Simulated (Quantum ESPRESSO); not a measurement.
# Variants of one calculation on CoPtO2 (R-3m, 4 atoms in the cell)

```
CELL_PARAMETERS angstrom
      1.42879     0.82491     6.00888
     -1.42879     0.82491     6.00888
      0.00000    -1.64983     6.00888
ATOMIC_POSITIONS crystal
  Co 0.50000 0.50000 0.50000
  Pt 0.00000 0.00000 0.00000
  O  0.88776 0.88776 0.88776
  O  0.11224 0.11224 0.11224
```

Base run A: Quantum ESPRESSO with PBEsol, PSlibrary PAW (PBE) pseudopotentials, self-consistent single point.

Its settings: ecutwfc = 55 Ry; ecutrho = 550 Ry; occupations = smearing; smearing = cold; degauss = 0.0099958 Ry; input_dft = pbesol; K_POINTS = automatic 11 11 11 0 0 0; conv_thr = 1e-10 Ry; mixing_beta = 0.4.

The starting cell comes from a database of computed structures (which also holds hypothetical and non-ambient phases and stackings), without a prior relaxation at this level. Its lattice was rescaled by a random factor within 2.5 % of one. Spin polarisation is off; with an odd number of electrons in the cell that forces a metal, and a magnetic state may lie lower. In the base run, with a pressure of about -12 GPa the cell is away from its equilibrium volume at this level.

ΔF is the free energy per atom less that of run A. A dash stands where there is no value to compare (another energy zero or no entropy term, no result, no spin, no clean gap, or a mesh too coarse for one). Absolute energies have different zeros for different potentials, functionals, Hubbard and dispersion terms and are not compared across them.

Runs F sample the zone with one or two k-points, far too few for so small a cell.

```csv
run,change,ΔF (meV/atom),pressure (GPa),largest force (eV/Å),k-points
A,base,0.00,-12.12,0.155,146
B,input_dft: pbesol → revpbe [revPBE],–,1.83,0.012,146
C,lattice scaled by 1.03; ecutwfc: 55 Ry → 33 Ry; ecutrho: 550 Ry → 330 Ry,339.1,-44.17,0.310,146
D,vdw_corr: default → grimme-d3; dftd3_version: default → 3; dftd3_threebody: default → false [PBEsol-D3(0)],–,-15.90,0.111,146
E,degauss: 0.0099958 Ry → 0.0018375 Ry,0.23,-12.20,0.139,146
F,K_POINTS: automatic 11 11 11 0 0 0 → automatic 1 1 1 0 0 0,31.1,-16.28,0.738,1
G,conv_thr: 1e-10 Ry → 1e-05 Ry,0.01,-11.58,0.152,146
H,mixing_beta: 0.4 → 0.5; mixing_mode: default → plain,0.00,-12.12,0.155,146
```

Run C against A: The free energy rises by 339 meV/atom, the pressure goes from -12.12 to -44.17 GPa and the largest force goes from 0.155 to 0.310 eV/Å. Two things change at once here: the stretched lattice and the much lower cutoffs. The shifts mix real strain with the error of a too small basis, so they can't be read as the effect of strain alone.

Run G against A: The free energy is nearly the same (within 1 meV/atom), the pressure goes from -12.12 to -11.58 GPa and the largest force moves little (0.155 to 0.152 eV/Å).

Run F against A: The free energy goes up by 31.1 meV/atom, the pressure goes from -12.12 to -16.28 GPa and the largest force goes from 0.155 to 0.738 eV/Å.
